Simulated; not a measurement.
Start from Mo in the bcc (W type) structure (space group Im-3m, No. 229; a = 3.161 Å).

The other end (x = 1) is Cr in the bcc (W type) structure (space group Im-3m, No. 229; non-magnetic): 11.55 Å³/atom, gap zero.

Method: PBE (PAW, no SOC).

One thing is altered: a fraction x = 0.75 of the Mo sites is given to Cr, ordered in a cell of 4 atoms (starting symmetry P4/mmm) and fully relaxed.

Starting cell:

```
CELL_PARAMETERS angstrom
      0.00000    -2.93250     0.00000
      0.00000     0.00000    -2.93250
      5.86501     0.00000     0.00000
ATOMIC_POSITIONS crystal
  Cr 0.00000 0.00000 0.00000
  Cr 0.50000 0.50000 0.75000
  Mo 0.00000 0.00000 0.50000
  Cr 0.50000 0.50000 0.25000
```

Q: Estimate the effect on the mixing energy and deviation of the volume from the linear.

A: The mixing energy amounts to +0.06 eV/atom (to 0.01 eV only: unlike meshes or grids); the deviation of the volume from the linear (Vegard-type) interpolation amounts to +1.1 %.

The magnetic state is the one reached from the starting moments; the real material's order can differ, and small cells can't hold many antiferromagnetic ones. Each cell is one ordered arrangement of few atoms, which overstates ordering effects compared with a random alloy. Stability against distortions was not tested. Starting moments died away, wholly or in part, for x(Cr) = 0.75, 4 atoms, P4/mmm and Mo → Cr; another magnetic solution may exist. Cr3Mo ended with antiparallel Cr moments of about 0.5 to 0.7 μB, while both end members were run non-magnetic, so the mixing energy and the volume deviation include the effect of magnetism as well as that of alloying. Real Cr is antiferromagnetic at low temperature and ambient pressure, an order that the one-atom cell of the Cr end member can't hold.
